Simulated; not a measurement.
The reference is NbN in the rock salt structure (space group Fm-3m, No. 225; a = 4.4122 Å; relaxed with 0.1 eV smearing).

The values are results of r2SCAN, no SOC, earlier PAW set, not measurements.

Base values:

```
Item        Value
--------  -------
Pressure  0.0 GPa
Band gap     zero
```

It is then changed as follows: an isotropic linear strain of −2.43 %, atoms relaxed at fixed cell.

What happens to the pressure, energy relative to the base and band gap?

The pressure goes from zero to 27.9 GPa; the energy goes up by 62 meV/atom; the band gap remains zero.

Whether these cells are dynamically stable was not tested. All final runs are without spin polarisation.
